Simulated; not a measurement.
Step 1 of the relaxation of O on the N site (broken-bond start) in wurtzite AlN, charge +1: positions (Å) and forces (eV/Å). All values below come from PBE, PAW (plane waves to 420 eV). Γ-point k-points, no spin polarisation. The relaxation began from the geometry relaxed at the charge before, with small random moves. Other starts of this defect can end lower.

```
192
Lattice="12.5210 0.0000 0.0000 0.0000 10.8435 0.0000 0.0000 0.0000 15.0545" Properties=species:S:1:pos:R:3:forces:R:3 pbc="T T T"
Al     0.0051     1.7660     5.0199   -0.0232    0.7373    0.5124
Al     0.0345     3.6572     2.5047   -0.2710    0.5915    0.2788
Al     1.6223     0.8810     2.5433    0.2953   -0.1688   -0.2570
Al     1.5724     4.5183     5.0111   -0.0557    0.0037    0.1093
O      0.0166     1.8250     1.8579   -0.0101   -0.1564    0.3166
N      0.0272     3.5774     4.3993   -0.3072    0.0285   -0.2253
N      1.5457     0.8837     4.4296    0.3550    0.3919   -0.6128
N      1.5788     4.5372     1.9039   -0.1572   -0.7112   -0.1093
Al    -0.0048     1.7996    10.0257    0.0770    0.0580    0.0396
Al     0.0024     3.6137     7.5178   -0.1113   -0.1159    0.0741
Al     1.5628     0.8944     7.5236    0.0600    0.0962    0.0319
Al     1.5722     4.5161    10.0210   -0.1273   -0.0903   -0.1234
N      0.0031     1.7982     6.9224   -0.0619    0.0158   -0.0335
N     -0.0028     3.6036     9.4339    0.0757    0.1188   -0.0069
N      1.5609     0.9020     9.4313    0.0180   -0.0992    0.0384
N      1.5589     4.5086     6.9206    0.1677    0.0769   -0.0773
Al     0.0224     1.8295    14.9487   -0.1390   -0.9131   -0.3482
Al     0.0042     3.6197    12.5188   -0.2037   -0.1097   -0.1341
Al     1.5674     0.8930    12.5194    0.0867    0.0752   -0.2911
Al     1.5365     4.5109    15.0352    0.7722    0.1353   -0.0931
N     -0.0055     1.8004    11.9513    0.0781    0.1094   -0.0161
N     -0.0202     3.5861    14.4700    0.2942    0.6752   -0.1877
N      1.5746     0.9119    14.4195   -0.2317    0.0494    0.7108
N      1.5672     4.5145    11.9323   -0.0403   -0.0549    0.1926
Al     0.0027     7.2203     5.0116   -0.0740    0.0175    0.0070
Al     0.0223     9.0029     2.4853   -0.3537    0.4559    0.2182
Al     1.5724     6.3281     2.4973   -0.0009    0.2708    0.0222
Al     1.5604     9.9324     5.0124    0.0713   -0.4486    0.0757
N     -0.0055     7.2248     1.8987    0.2278   -0.1601   -0.0829
N     -0.0041     9.0331     4.4105    0.0689   -0.0562   -0.2052
N      1.5682     6.3205     4.4046   -0.0844   -0.0475    0.0376
N      1.5596     9.9696     1.9138   -0.1702   -0.1441   -0.3429
Al    -0.0006     7.2196    10.0252   -0.0434   -0.0133   -0.1524
Al     0.0027     9.0333     7.5134   -0.0359   -0.1306    0.0201
Al     1.5697     6.3204     7.5179   -0.1282   -0.0105   -0.0412
Al     1.5635     9.9290    10.0176   -0.0087    0.1172    0.0945
N      0.0013     7.2188     6.9213    0.0126    0.0756   -0.0349
N     -0.0013     9.0263     9.4263    0.0407    0.0326    0.0094
N      1.5627     6.3204     9.4235    0.0644   -0.0020    0.1193
N      1.5653     9.9391     6.9159    0.0301   -0.0537    0.0589
Al     0.0026     7.2179    15.0340   -0.1508    0.0777   -0.0929
Al     0.0016     9.0254    12.5227   -0.0434    0.0847    0.0426
Al     1.5664     6.3166    12.5286    0.0385    0.1620   -0.0786
Al     1.5375     9.9465    15.0195    0.5684   -0.1520    0.0562
N     -0.0013     7.2259    11.9316    0.0675   -0.1319    0.1146
N      0.0009     9.0315    14.4388   -0.2764   -0.0035    0.1948
N      1.5636     6.3143    14.4454   -0.1172   -0.0652    0.0075
N      1.5605     9.9341    11.9401    0.1002   -0.0687   -0.0602
Al     3.1314     1.8089     5.0120    0.1027   -0.0541    0.1923
Al     3.1407     3.6216     2.5349    0.1454    0.0876   -0.7389
Al     4.7059     0.8975     2.4969   -0.0041   -0.0841   -0.2278
Al     4.7018     4.5183     5.0047    0.0500    0.0942    0.0775
N      3.1202     1.8119     1.8604   -0.2869    0.0750    1.2814
N      3.1299     3.6146     4.4103    0.0166   -0.1627    0.1942
N      4.6919     0.8966     4.4019   -0.1392    0.1753    0.0364
N      4.6926     4.5180     1.8985   -0.0361   -0.1606    0.1171
Al     3.1280     1.8061    10.0224    0.0586   -0.1081    0.0151
Al     3.1363     3.6116     7.5143   -0.1055   -0.0178    0.0689
Al     4.6919     0.8955     7.5116    0.0358    0.0076    0.1416
Al     4.6916     4.5173    10.0214    0.1326   -0.0544   -0.0098
N      3.1261     1.8056     6.9176   -0.0064   -0.0776   -0.0621
N      3.1343     3.6059     9.4276   -0.0840    0.1178   -0.0264
N      4.6943     0.9029     9.4302   -0.0719   -0.0914   -0.0978
N      4.6955     4.5172     6.9222   -0.0346   -0.0825   -0.1603
Al     3.1262     1.8240    15.0619    0.3568   -0.2603   -1.0415
Al     3.1330     3.6059    12.5282    0.0845   -0.0431   -0.0037
Al     4.6925     0.8943    12.5266    0.0357    0.0850    0.0338
Al     4.7018     4.5187    15.0378   -0.1455   -0.0319   -0.0433
N      3.1298     1.7982    11.9351   -0.0719    0.0530   -0.0242
N      3.1351     3.6064    14.4414   -0.3848    0.2554    0.1471
N      4.6912     0.9010    14.4418   -0.0755    0.0690    0.1805
N      4.6988     4.5095    11.9347   -0.1401    0.0607    0.0051
Al     3.1279     7.2279     5.0040    0.0913   -0.0015    0.0247
Al     3.1327     9.0282     2.4896    0.1141    0.0312    0.0422
Al     4.6975     6.3192     2.4891    0.1254    0.1316    0.0429
Al     4.6986     9.9388     5.0057   -0.0600   -0.2156   -0.0369
N      3.1349     7.2255     1.8973   -0.2218    0.0343   -0.0080
N      3.1225     9.0327     4.4041    0.0358    0.1142    0.0171
N      4.6929     6.3256     4.4056   -0.0542   -0.0819    0.0190
N      4.6899     9.9327     1.8989    0.0319    0.1633    0.0433
Al     3.1281     7.2283    10.0208    0.0506   -0.0924   -0.0141
Al     3.1324     9.0255     7.5141   -0.0407    0.1019    0.0323
Al     4.6914     6.3176     7.5116    0.1182    0.1683    0.0054
Al     4.6909     9.9331    10.0215    0.1499    0.0936    0.0435
N      3.1246     7.2261     6.9190    0.0642   -0.0706   -0.0663
N      3.1300     9.0344     9.4320   -0.0598   -0.0448   -0.1109
N      4.6930     6.3218     9.4221   -0.0738   -0.0113    0.0401
N      4.6932     9.9298     6.9170   -0.0035    0.0838   -0.0304
Al     3.1269     7.2232    15.0358    0.1208    0.0549   -0.0344
Al     3.1367     9.0281    12.5261   -0.0744    0.0400    0.0597
Al     4.6956     6.3163    12.5319    0.1050    0.0636   -0.0698
Al     4.6951     9.9386    15.0342    0.0003   -0.0179    0.0087
N      3.1340     7.2226    11.9334   -0.1064   -0.0484    0.0675
N      3.1350     9.0328    14.4465   -0.3710    0.0800    0.0730
N      4.6933     6.3246    14.4466   -0.0115   -0.0484   -0.0006
N      4.6974     9.9345    11.9407   -0.0572   -0.0387   -0.0826
Al     6.2584     1.8048     5.0086    0.0606   -0.0041   -0.0097
Al     6.2563     3.6082     2.4976    0.1290    0.1612   -0.1148
Al     7.8175     0.9029     2.4966   -0.2301   -0.2118    0.0695
Al     7.8218     4.5201     5.0037   -0.0043   -0.1040    0.0291
N      6.2601     1.8094     1.8933   -0.0484   -0.1134    0.0670
N      6.2568     3.6080     4.4042    0.0051    0.0049    0.1217
N      7.8262     0.8958     4.4026    0.0013    0.0491    0.1103
N      7.8223     4.5147     1.9014    0.3343   -0.1673    0.0435
Al     6.2574     1.8061    10.0188    0.0736   -0.1403    0.0589
Al     6.2593     3.6147     7.5143    0.0440   -0.0753    0.0781
Al     7.8252     0.8988     7.5091   -0.0321   -0.0421    0.1525
Al     7.8191     4.5130    10.0225    0.0459    0.1099    0.0273
N      6.2559     1.8025     6.9200    0.0266    0.0115   -0.0883
N      6.2627     3.6054     9.4300   -0.1154    0.1329   -0.0662
N      7.8256     0.8929     9.4280   -0.0163    0.1206   -0.0723
N      7.8275     4.5127     6.9235   -0.0570   -0.0066   -0.1411
Al     6.2570     1.8031    15.0316   -0.0504    0.0686   -0.0840
Al     6.2583     3.6094    12.5236    0.0523   -0.0619    0.0418
Al     7.8265     0.9005    12.5261   -0.1295   -0.0374   -0.0388
Al     7.8177     4.5129    15.0384    0.0881   -0.0317   -0.0063
N      6.2582     1.7974    11.9369    0.0207    0.0669    0.0139
N      6.2575     3.6141    14.4412    0.0167   -0.0895    0.0452
N      7.8290     0.9022    14.4446   -0.0706   -0.1902    0.1116
N      7.8228     4.5164    11.9400    0.0213   -0.0673   -0.0646
Al     6.2572     7.2272     5.0003    0.0374   -0.0314    0.0372
Al     6.2595     9.0337     2.4991   -0.0404   -0.1101   -0.1237
Al     7.8268     6.3192     2.4984   -0.1342   -0.0003   -0.1292
Al     7.8226     9.9311     5.0061    0.0005    0.0324   -0.0143
N      6.2629     7.2279     1.9014   -0.0126   -0.0439   -0.0386
N      6.2641     9.0314     4.4049   -0.1060    0.0877    0.0749
N      7.8224     6.3187     4.4037    0.0396    0.0684    0.0996
N      7.8237     9.9328     1.9010    0.1593    0.1696    0.0135
Al     6.2547     7.2235    10.0207    0.0970   -0.0183    0.0129
Al     6.2575     9.0265     7.5150    0.1044    0.0443    0.0044
Al     7.8301     6.3214     7.5129   -0.1002    0.0431    0.0697
Al     7.8192     9.9315    10.0214    0.0526    0.0199    0.0224
N      6.2620     7.2260     6.9128   -0.0546   -0.0968    0.0165
N      6.2588     9.0261     9.4283   -0.0943    0.0965   -0.0451
N      7.8227     6.3252     9.4286    0.0280   -0.1023   -0.0452
N      7.8291     9.9356     6.9139   -0.1090    0.0024    0.0128
Al     6.2620     7.2237    15.0329   -0.0337    0.0084    0.1304
Al     6.2588     9.0330    12.5331    0.0766   -0.0630   -0.0684
Al     7.8258     6.3202    12.5336   -0.0565    0.0052   -0.1364
Al     7.8221     9.9319    15.0419   -0.1193   -0.0033   -0.0936
N      6.2642     7.2240    11.9317   -0.1077   -0.0040    0.1416
N      6.2595     9.0288    14.4488    0.0410    0.0863   -0.0236
N      7.8232     6.3156    14.4424    0.0500    0.1115    0.0710
N      7.8251     9.9394    11.9379    0.0234   -0.0889    0.0505
Al     9.3820     1.8014     5.0123    0.0761    0.1142   -0.0800
Al     9.4197     3.6027     2.4964   -0.6532    0.6082    0.1648
Al    10.9281     0.8816     2.4825   -0.5075   -0.2542    0.3132
Al    10.9479     4.5142     5.0152    0.1456   -0.1188   -0.1271
N      9.3724     1.8195     1.9170    0.8588   -0.3985   -0.2896
N      9.3863     3.6057     4.4126    0.1844    0.0467   -0.1076
N     10.9868     0.9279     4.3942   -0.3780   -0.5071   -0.4932
N     10.9855     4.5272     1.8948   -0.0101   -0.7672    0.1444
Al     9.3881     1.8010    10.0264   -0.0657   -0.0188   -0.0711
Al     9.3848     3.6089     7.5196    0.0869    0.0623   -0.0004
Al    10.9561     0.9028     7.5219    0.0017   -0.0925    0.0667
Al    10.9496     4.5098    10.0222    0.0890    0.0382   -0.0154
N      9.3943     1.8051     6.9173   -0.0014   -0.1036   -0.0210
N      9.3887     3.6127     9.4331   -0.0332   -0.1062   -0.0427
N     10.9586     0.9031     9.4363   -0.0693   -0.1151   -0.0494
N     10.9547     4.5150     6.9171    0.0559   -0.1111    0.0283
Al     9.3754     1.7772    15.0518    0.1275    0.6185   -0.4088
Al     9.3869     3.6113    12.5209   -0.0689   -0.0309    0.0942
Al    10.9501     0.8973    12.5246   -0.0461   -0.0060   -0.0884
Al    10.9386     4.4841    15.0463   -0.1341    0.6755   -0.3521
N      9.3833     1.8010    11.9376    0.1666    0.0121    0.0446
N      9.3900     3.6085    14.4381   -0.1159   -0.3067    0.2849
N     10.9774     0.9254    14.4491   -0.2286   -0.3960    0.5231
N     10.9486     4.5139    11.9377    0.2236    0.0074    0.0804
Al     9.3864     7.2189     5.0030    0.0310    0.0548    0.0467
Al     9.3883     9.0213     2.4947   -0.1150    0.1182    0.0315
Al    10.9544     6.3226     2.4910   -0.0570    0.2603    0.1092
Al    10.9581     9.9279     5.0065   -0.0494    0.0723    0.0332
N      9.3889     7.2265     1.9003    0.1421   -0.0914   -0.0716
N      9.3903     9.0360     4.4092    0.1291   -0.0056   -0.1068
N     10.9569     6.3211     4.4032    0.0544   -0.1363   -0.0001
N     10.9616     9.9390     1.8599    0.2240    0.2126    0.8850
Al     9.3925     7.2193    10.0230   -0.1171    0.1028   -0.0846
Al     9.3887     9.0350     7.5111   -0.0038   -0.1323    0.0775
Al    10.9534     6.3196     7.5201    0.0413    0.0475   -0.0748
Al    10.9599     9.9299    10.0218   -0.1642    0.0481   -0.0103
N      9.3935     7.2196     6.9151   -0.0035    0.0995   -0.0202
N      9.3858     9.0340     9.4261    0.1310   -0.0644    0.0221
N     10.9541     6.3160     9.4253    0.0476    0.0162    0.1027
N     10.9578     9.9319     6.9190    0.0018    0.1995   -0.0974
Al     9.3874     7.2223    15.0306   -0.0544   -0.0563    0.0616
Al     9.3919     9.0317    12.5257   -0.1256   -0.0393   -0.0612
Al    10.9542     6.3265    12.5259   -0.0618   -0.0863    0.0530
Al    10.9257     9.9216    15.0521    0.6248    0.2054   -0.8422
N      9.3888     7.2208    11.9329    0.0564    0.0908    0.1235
N      9.3920     9.0362    14.4466   -0.1894   -0.0941   -0.0402
N     10.9502     6.3199    14.4471    0.1662   -0.2580    0.0646
N     10.9560     9.9301    11.9419    0.0323    0.0980   -0.0189
```

The cell's energy here lies 0.41 eV above the relaxed end, reached after 5 steps.
